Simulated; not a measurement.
Consider a 32-atom cell of (Ge,Sn) started in the diamond structure, site fractions Ge 0.375, Sn 0.625, short-range order 0.00 among the nearest mixed sites of the first mixed sublattice (0 is random, a negative value favours unlike neighbours), space group P1 at the end. Its start:

```xyz
32
Lattice="-6.3223 6.3314 6.3272 6.3261 -6.3211 6.3207 6.3221 6.3209 -6.3170" Properties=species:S:1:pos:R:3 pbc="T T T"
Ge     6.3461     3.1161    -3.1936
Sn     6.4964    -0.0016    -0.1546
Sn     6.4851    -3.0255     3.4031
Ge     3.1040     6.2525    -2.9347
Sn     0.0123     0.1687     0.1728
Ge     3.0308     3.3802     0.0601
Sn     3.0920     0.2093     3.2341
Sn     6.0884     3.1142     3.0243
Ge     3.1818    -3.1772     6.3120
Ge     0.0978     6.2971    -0.1402
Sn     0.0411     3.0750     3.1947
Ge     3.1082     6.1813     3.0811
Sn    -0.2417    -0.1020     6.3374
Sn     3.2959     3.2058     6.1441
Sn    -3.0194     6.3458     3.1572
Sn    -3.1086     2.9434     6.3215
Sn     1.5483    -1.6661     4.7585
Sn     8.0871     1.5495     1.6828
Ge     1.7144     4.8797    -1.4011
Ge    -1.6125     1.4571     4.5899
Ge     1.7375     1.8079     1.4944
Ge     4.4823     4.7246     1.5792
Ge     4.9065     1.4582     4.8354
Sn    -4.8454     4.6906     4.7533
Sn    -1.4339     4.7131     1.3955
Sn     1.4634     7.7186     1.6508
Ge     1.6826     4.7265     4.5753
Sn     4.5626    -4.8275     4.6259
Sn     1.5233     1.6350     7.7819
Sn     4.6682     4.7629    -4.5506
Sn     4.6814     1.8737    -1.4152
Sn     4.7344    -1.5131     1.5964
```

The mixing enthalpy is taken against the end members in the diamond type, relaxed in the same cell and mesh.

Calculation: PBE (plane waves to 420 eV, PAW). Spin–orbit coupling is left out. Its k-point mesh 3×3×3, Fermi–Dirac width 0.01 eV.

```json
[
 {"end member": "Ge", "weight": "0.375", "volume per atom (Å³)": "23.89", "PBE gap (eV)": "0.00"},
 {"end member": "Sn", "weight": "0.625", "volume per atom (Å³)": "36.76", "PBE gap (eV)": "0.00"}
]
```

**Question.** Predict the alloy's volume, bond lengths, mixing enthalpy and gap.

**Answer.** 
- volume per atom: 31.61 Å³
- Ge–Sn bonds (within 1.22 times the sum of covalent radii): 2.709 Å on average, from 2.673 to 2.772 (30)
- Sn–Sn bonds (within 1.22 times the sum of covalent radii): 2.852 Å on average, from 2.815 to 2.899 (25)
- Ge–Ge bonds (within 1.22 times the sum of covalent radii): 2.552 Å on average, from 2.521 to 2.593 (9)
- mixing enthalpy per site of the mixed sublattice: 39 meV
- departure of the mean lattice parameter from Vegard's line: under 0.15 %, inside the noise of the relaxations
- PBE gap over the mesh and listed points off it: closed or nearly so
